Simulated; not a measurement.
A geometry from early in the relaxation of the (100) surface of rock-salt TaC, Y on all Ta sites of the second plane (bottom of the slab: a bare face, its two planes held).

Host crystal: rock-salt TaC, a metal or without a clear band gap (PBE).

```yaml
crystal:
  lattice:
    - [3.16473, 0.00000, 0.00000]
    - [0.00000, 3.16473, 0.00000]
    - [0.00000, 0.00000, 27.50000]
  atoms:
    - { symbol: C, position: [0.00000, 0.00000, 0.29220] }
    - { symbol: Ta, position: [0.50000, 0.50000, 0.29220] }
    - { symbol: C, position: [0.50000, 0.50000, 0.37357] }
    - { symbol: Ta, position: [0.00000, 0.00000, 0.37357] }
    - { symbol: C, position: [0.00000, 0.00000, 0.45539] }
    - { symbol: Ta, position: [0.50000, 0.50000, 0.45460] }
    - { symbol: C, position: [0.50000, 0.50000, 0.53485] }
    - { symbol: Ta, position: [0.00000, 0.00000, 0.53785] }
    - { symbol: C, position: [0.00000, 0.00000, 0.62319] }
    - { symbol: Y, position: [0.50000, 0.50000, 0.62259] }
    - { symbol: C, position: [0.50000, 0.50000, 0.71310] }
    - { symbol: Ta, position: [0.00000, 0.00000, 0.70071] }
```

Slab: 12 atoms, 11.4 Å thick at the start; k 12x12x1, smearing 0.1 eV, dipole-corrected; one frame; symmetry of the start imposed; no spin, no spin-orbit, no U.

### Question
Which of the free atoms feel forces over three tenths of the largest in PBE, and what are they? Held atoms (counted from 1): 1, 2, 3, 4.

### Answer


| atom | Fx (eV/Å) | Fy | Fz |
|---|---|---|---|
| Ta12 | 0.00 | 0.00 | 1.25 |
| Y10 | 0.00 | 0.00 | -1.18 |
| C11 | 0.00 | 0.00 | -0.72 |
| C9 | 0.00 | 0.00 | 0.66 |
